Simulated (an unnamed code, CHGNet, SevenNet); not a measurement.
**How the equilibrium lattice constant a of Ca₂ZnN₂ (I4/mmm, No. 139) moves with the method**

No measured value is used here.

| level (code) | value (Å) |
|---|---|
| CHGNet 0.3.0 (CHGNet) | 3.587 |
| SevenNet-0 (SevenNet) | 3.607 |
| SevenNet-l3i5 (SevenNet) | 3.599 |
| LDA (unnamed code) | (withheld) |
| PBE (unnamed code) | (withheld) |
| PBEsol (unnamed code) | 3.545 |
| PBE-D3(BJ) (unnamed code) | 3.546 |
| PBE-D4 (unnamed code) | 3.558 |
| r²SCAN (unnamed code) | (withheld) |
| r²SCAN-D4 (unnamed code) | 3.558 |
| r²SCAN+rVV10 (unnamed code) | 3.557 |

Q: What belongs in the gaps?

A: 
- LDA (unnamed code), value (Å): 3.500
- PBE (unnamed code), value (Å): 3.595
- r²SCAN (unnamed code), value (Å): 3.571

The unnamed code's density-functional and Hartree–Fock values are scalar-relativistic unless marked +SOC, with PAW data made under PBE.

Machine-learned potentials (CHGNet 0.3.0, SevenNet-0, SevenNet-l3i5) are trained on DFT data, which may include these solids.
